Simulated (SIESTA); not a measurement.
# SIESTA run on CdI2 (P6_3mc, 12 atoms in the cell): self-consistent single point

Method of the run: GGA PBEsol, numerical atomic orbitals DZP, PseudoDojo PBEsol standard norm-conserving potentials (rewritten from UPF to PSML) (SIESTA 5.4.2).

Input as run:

```
# files in the folder: Cd.psml I.psml (PseudoDojo PBEsol standard)
SystemName  CdI2
SystemLabel siesta

NumberOfAtoms                12
NumberOfSpecies              2
%block ChemicalSpeciesLabel
  1 48 Cd
  2 53 I
%endblock ChemicalSpeciesLabel
LatticeConstant              4.287010 Ang
%block LatticeVectors
     1.000000000    0.000000000    0.000000000
    -0.500000000    0.866025505    0.000000000
     0.000000000    0.000000000    6.793305824
%endblock LatticeVectors
AtomicCoordinatesFormat      ScaledCartesian
%block AtomicCoordinatesAndAtomicSpecies
    -0.000000500    0.577350625    5.094979368  1
     0.500000500    0.288674880    1.698326456  1
    -0.000000500    0.577350625    0.000067933  1
     0.500000500    0.288674880    3.396720845  1
    -0.000000500    0.577350625    1.297181747  2
     0.500000500    0.288674880    4.693834659  2
     0.000000000    0.000000000    5.496192010  2
     0.000000000    0.000000000    2.099539098  2
     0.000000000    0.000000000    0.400669177  2
     0.000000000    0.000000000    3.797322089  2
     0.500000500    0.288674880    6.392636646  2
    -0.000000500    0.577350625    2.995983734  2
%endblock AtomicCoordinatesAndAtomicSpecies

XC.functional                GGA
XC.authors                   PBEsol
PAO.BasisSize                DZP
PAO.EnergyShift              0.005 Ry
MeshCutoff                   400 Ry
%block kgrid.MonkhorstPack
    7   0   0  0.0
    0   7   0  0.0
    0   0   1  0.0
%endblock kgrid.MonkhorstPack
OccupationFunction           FD
ElectronicTemperature        116.05 K

MaxSCFIterations             150
SCF.Mixer.Method             Pulay
SCF.Mixer.Weight             0.1
SCF.Mixer.History            6
SCF.DM.Tolerance             1.0E-05
Diag.ParallelOverK           true
WriteForces                  true
Charge.Mulliken              end
```

The program printed (abridged):

```
reinit: Reading from file input.fdf

reinit: System Name: CdI2
reinit: System Label: siesta

coor:   Atomic-coordinates input format  =     Cartesian coordinates
coor:                                          (in units of alat)

siesta: Atomic coordinates (Bohr) and species
siesta:     -0.00000   4.67728  41.27583  1        1
siesta:      4.05064   2.33863  13.75861  1        2
siesta:     -0.00000   4.67728   0.00055  1        3
siesta:      4.05064   2.33863  27.51777  1        4
siesta:     -0.00000   4.67728  10.50883  2        5
siesta:      4.05064   2.33863  38.02604  2        6
siesta:      0.00000   0.00000  44.52616  2        7
siesta:      0.00000   0.00000  17.00894  2        8
siesta:      0.00000   0.00000   3.24593  2        9
siesta:      0.00000   0.00000  30.76315  2       10
siesta:      4.05064   2.33863  51.78851  2       11
siesta:     -0.00000   4.67728  24.27129  2       12

siesta: System type = bulk

initatomlists: Number of atoms, orbitals, and projectors:     12   180   328

siesta: ******************** Simulation parameters ****************************
redata: Spin configuration                          = none
redata: Time-Reversal Symmetry                      = T
redata: Number of Atomic Species                    =        2
redata: Mesh Cutoff                                 =   400.0000 Ry
redata: Net charge of the system                    =     0.0000 |e|
redata: Min. number of SCF Iter                     =        0
redata: Max. number of SCF Iter                     =      150
redata: SCF convergence failure will abort job
redata: SCF mix quantity                            = Hamiltonian
redata: Mix DM or H after convergence               =   F
redata: Recompute H after scf cycle                 =   F
redata: Mix DM in first SCF step                    =   T
redata: No kicks to SCF
redata: DM Mixing Weight for Kicks                  =     0.5000
   [... lines left out ...]
diag: Parallel distribution                         =     1 x     1
diag: Used triangular part                          = Lower
diag: Absolute tolerance                            =  0.100E-15
diag: Orthogonalization factor                      =  0.100E-05
diag: Memory factor                                 =  1.0000

superc: Internal auxiliary supercell:     5 x     5 x     3  =      75
superc: Number of atoms, orbitals, and projectors:    900  13500  24600

                        Single-point calculation

superc: Internal auxiliary supercell:     5 x     5 x     3  =      75
superc: Number of atoms, orbitals, and projectors:    900  13500  24600

outcell: Unit cell vectors (Ang):
        4.287010    0.000000    0.000000
       -2.143505    3.712660    0.000000
        0.000000    0.000000   29.122970

outcell: Cell vector modules (Ang)   :    4.287010    4.287010   29.122970
outcell: Cell angles (23,13,12) (deg):     90.0000     90.0000    120.0000
outcell: Cell volume (Ang**3)        :    463.5273
new_DM -- step:     1
Initializing Density Matrix...

Attempting to read DM from file... Failed...
DM filled with atomic data:

InitMesh: MESH = 48 x 48 x 360 = 829440
InitMesh: Mesh cutoff (required, used) =   400.000   422.314 Ry

stepf: Fermi-Dirac step function
        iscf     Eharris(eV)        E_KS(eV)     FreeEng(eV)     dDmax    Ef(eV) dHmax(eV)
   scf:    1   -21862.083104   -21882.111472   -21882.111472  1.375666 -3.382234 11.742823
   scf:    2   -21890.397091   -21886.509784   -21886.509784  0.108688 -4.088102  8.547653
   scf:    3   -21892.121676   -21890.818935   -21890.818935  0.276127 -4.262816  0.544526
   scf:    4   -21891.028659   -21890.997639   -21890.997639  0.073981 -4.670329  0.571613
   scf:    5   -21891.016199   -21891.018076   -21891.018076  0.034467 -4.453288  0.260170
   scf:    6   -21891.027279   -21891.023550   -21891.023550  0.018943 -4.554953  0.006888
   [... 3 lines left out ...]
   scf:   10   -21891.023581   -21891.023581   -21891.023581  0.000075 -4.555741  0.000909
   scf:   11   -21891.023581   -21891.023581   -21891.023581  0.000120 -4.555759  0.000309
   scf:   12   -21891.023581   -21891.023581   -21891.023581  0.000031 -4.555772  0.000257
   scf:   13   -21891.023581   -21891.023581   -21891.023581  0.000110 -4.555872  0.000063
   scf:   14   -21891.023581   -21891.023581   -21891.023581  0.000010 -4.555885  0.000020
SCF Convergence by DM+H criterion
max |DM_out - DM_in|         :     0.0000095334
max |H_out - H_in|      (eV) :     0.0000202078
SCF cycle converged after 14 iterations

Using DM_out to compute the final energy and forces

siesta: E_KS(eV) =           -21891.0236

siesta: E_KS - E_eggbox =    -21891.0236

siesta: Atomic forces (eV/Ang):
     1    0.000005   -0.000003    0.001121
     2   -0.000005    0.000003    0.001121
     3    0.000005   -0.000002   -0.007538
     4   -0.000005    0.000002   -0.007538
     5   -0.000002    0.000001    0.178846
     6    0.000002   -0.000001    0.178846
     7   -0.000008    0.000004   -0.179932
     8    0.000008   -0.000004   -0.179932
     9   -0.000008    0.000005   -0.164630
    10    0.000008   -0.000005   -0.164630
    11    0.000002   -0.000001    0.171904
    12   -0.000002    0.000001    0.171904
   Tot    0.000000   -0.000000   -0.000459
   Max    0.179932
   Res    0.082014    sqrt( Sum f_i^2 / 3N )
   Max    0.179932    constrained

Stress tensor Voigt[x,y,z,yz,xz,xy] (kbar):       20.90       20.92       18.74        0.00       -0.00        0.01
(Free)E + p*V (eV/cell)   -21896.8638
Target enthalpy (eV/cell)   -21891.0236

siesta: Program's energy decomposition (eV):
siesta: Ebs     =     -3589.786500
siesta: Eions   =     31865.270426
siesta: Ena     =      5091.848282
siesta: Ekin    =      7391.442007
siesta: Enl     =       861.505148
siesta: Eso     =         0.000000
siesta: Edftu   =         0.000000
siesta: DEna    =       105.752498
siesta: DUscf   =         3.121188
siesta: DUext   =         0.000000
siesta: Ex      =     -3232.391896
siesta: Ec      =      -247.030382
siesta: Exc     =     -3479.422278
siesta: Eharris =    -21891.023581
siesta: Etot    =    -21891.023581
siesta: FreeEng =    -21891.023581

siesta: Atomic forces (eV/Ang):
siesta:      1    0.000005   -0.000003    0.001121
siesta:      2   -0.000005    0.000003    0.001121
siesta:      3    0.000005   -0.000002   -0.007538
siesta:      4   -0.000005    0.000002   -0.007538
siesta:      5   -0.000002    0.000001    0.178846
siesta:      6    0.000002   -0.000001    0.178846
   [... lines left out ...]
siesta: Cell volume =        463.527322 Ang**3
siesta:         -20.18657532        -23.20456761  kBar
   [... lines left out ...]
              0.355   1.949   1.938   1.960   1.938   1.949   0.040   0.051

              0.028   0.051   0.040
   3 20.000   2.002   1.164  -0.181   2.003   2.003   2.003   0.356   0.352
              0.356   1.949   1.938   1.960   1.938   1.949   0.040   0.051

              0.028   0.051   0.040
   4 20.000   2.002   1.164  -0.181   2.003   2.003   2.003   0.356   0.352
              0.356   1.949   1.938   1.960   1.938   1.949   0.040   0.051

              0.028   0.051   0.040

Species: I
Atom  Qatom  Qorb
               5s      5s      5py     5pz     5px     5py     5pz     5px
               5Pdxy   5Pdyz   5Pdz2   5Pdxz   5Pdx2-y2
   5  7.001   1.843   0.051   1.615   1.760   1.615   0.036  -0.032   0.036
              0.015   0.017   0.014   0.017   0.015
   6  7.001   1.843   0.051   1.615   1.760   1.615   0.036  -0.032   0.036
   [... 13 lines left out ...]

mulliken: Qtot =      136.000

Mulliken Atomic Populations:
Atom #   charge [q] valence [e]  Species
     1     0.002082   19.997918  Cd
     2     0.002082   19.997918  Cd
     3    -0.000205   20.000205  Cd
     4    -0.000205   20.000205  Cd
     5    -0.001297    7.001297  I
     6    -0.001297    7.001297  I
     7    -0.001280    7.001280  I
     8    -0.001280    7.001280  I
     9     0.001139    6.998861  I
    10     0.001139    6.998861  I
    11    -0.000439    7.000439  I
    12    -0.000439    7.000439  I
 Total    -0.000000
```

The run converged in 14 iterations.

The starting cell comes from a database of computed structures (which also holds hypothetical and non-ambient phases and stackings), without a prior relaxation at this level. Values carry the incompleteness of an atom-centred basis. The Mulliken charges near zero don't mean that Cd and I are neutral here: they depend strongly on the basis, whose diffuse, overlapping orbitals even get negative populations, and Cd–I bonds are polar, with Cd positive.

Cost on one core of a shared machine: roughly 2 min.
